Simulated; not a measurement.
Consider WSi2 (space group I4/mmm, No. 139; a = 3.212 Å, c = 7.804 Å).

Structures relaxed with plane-wave PAW DFT at the r2SCAN level (unnamed code 500 eV), without spin-orbit coupling.

Base:

Simulated powder pattern, Mo Kα, λ = 0.71073 Å (kinematic, ideal powder, no thermal factors, no anomalous dispersion; the 10 strongest lines at most, above 2 %, up to 2θ = 40°):

```
2θ (°)  I/Imax (%)    hkl
------  ----------  -----
10.45           48  (002)
13.74          100  (101)
18.01           62  (110)
20.25           91  (103)
20.86           36  (112)
25.57           24  (200)
27.69           17  (202)
27.79           16  (114)
29.14           28  (211)
32.84           45  (213)
```

After one change:

Simulated powder pattern, Mo Kα, λ = 0.71073 Å (kinematic, ideal powder, no thermal factors, no anomalous dispersion; the 10 strongest lines at most, above 2 %, up to 2θ = 40°):

```csv
2θ (°),I/Imax (%)
15.94,50
18.88,22
20.83,100
21.60,63
28.25,16
28.83,27
30.73,21
34.80,12
36.31,13
37.42,31
```

**Question.** Which change produced these results?
A. Si → P
B. W → C
C. W → Mo

**Answer.** B, W → C. Its volume per atom is 10.40 Å³ against 13.42 Å³, and its space group is I4/mmm (No. 139).

Whether these cells are dynamically stable was not tested. As relaxed here, Si2C and WP2 are hypothetical phases, not in the database extracts checked. All final runs are without spin polarisation. Si2C changed shape or symmetry markedly on relaxing and may have left the parent's structure type. WP2 has a high density of states at the Fermi level and may be magnetic at this level.
